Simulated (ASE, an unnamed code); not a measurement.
One thermal frame of CuZn (CsCl type; fully ordered), cell Zn27Cu27, started from the crystal [in the CHGNet run: it stayed crystalline; mean temperature 297 K (target 300 K); density 8.05 g/cm³, volume +4 % from the start crystal's], 300 K, computed in the unnamed code (plane waves, PAW) at several levels on the same positions and k-sampling (one point, (1/4, 1/4, 1/4)); no spin polarisation or spin-orbit coupling.

The frame comes from MD with CHGNet (ASE). The base level is PBE (cutoff 420 eV), whose static pressure on this k-sampling is 0.6 GPa. On the run's last frame a denser k-mesh moved the forces by 0.035 eV/Å rms, the static pressure by 0.46 GPa and the free energy by 35 meV/atom, which is about how far such values are converged. CHGNet's forces on these frames are only 0.68 times the DFT ones, so the atoms are displaced more than DFT's own dynamics would at this temperature. That check is the base level's. Differences between levels on one k-sampling err less than the absolute values. Cutoffs of the other levels: 500 eV for r2SCAN, the files' default (420 eV for most) otherwise. Volume per atom 13.30 Å³.

| level | static pressure less the base's (GPa) | rms force change from the base (eV/Å) | cost |
|---|---|---|---|
| PBE | 0 | 0 | (base) |
| r2SCAN | … | 0.03 | around 6 core-minutes (rough) |
| PBEsol | … | 0.04 | about 110 core-seconds (a rough figure) |
| LDA | … | 0.10 | roughly 110 core-seconds |

What belongs in the gaps?


- r2SCAN, static pressure less the base's (GPa): -5.3
- PBEsol, static pressure less the base's (GPa): -6.6
- LDA, static pressure less the base's (GPa): -11.4

The unnamed code is a program for electronic structure.
